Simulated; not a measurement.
Starting structure for the (111) surface of rock-salt NbC in its 1x1 cell (cut with top plane C, bottom plane C), outermost plane spacing 1.29 Å in the ideal cut (one of several cuts of this face), with 1 C a cell over the bulk's ratio.

```
CELL_PARAMETERS angstrom
      3.17153     0.00000     0.00000
     -1.58576     2.74662     0.00000
      0.00000     0.00000    26.50000
ATOMIC_POSITIONS crystal
  C  0.66667 0.33333 0.30456
  Nb 0.33333 0.66667 0.35342
  C  0.00000 0.00000 0.40228
  Nb 0.66667 0.33333 0.45114
  C  0.33333 0.66667 0.50000
  Nb 0.00000 0.00000 0.54886
  C  0.66667 0.33333 0.59772
  Nb 0.33333 0.66667 0.64658
  C  0.00000 0.00000 0.69544
```

Level of theory: PBE (plane waves to 420 eV, PAW).

Slab: 9 atoms, C5Nb4, 10.4 Å thick at the start (thin: gaps and levels are the slab's own); k 14x14x1, smearing 0.1 eV, dipole-corrected; all atoms relaxed; start symmetry kept, larger cells not searched; no spin, no spin-orbit, no U.

Task: Which atoms move most when this structure relaxes, how far, and what energy is gained?

Result: the energy falls by 0.84 eV. Moves over a fifth of the largest (Å, atoms counted from 1):

| atom | Δx | Δy | Δz |
|---|---|---|---|
| C1 | 0.00 | 0.00 | 0.20 |
| C9 | 0.00 | 0.00 | -0.20 |
| Nb2 | 0.00 | 0.00 | -0.09 |
| Nb8 | 0.00 | 0.00 | 0.09 |
| C3 | 0.00 | 0.00 | 0.05 |
| C7 | 0.00 | 0.00 | -0.05 |

Path of the relaxation:

```tsv
step	E − E_final (eV)	largest force component (eV/Å)
1	0.844	2.930
2	0.092	1.078
3	0.018	0.445
4	0.001	0.109
5	0.000	0.032
6	0.000	0.004
```
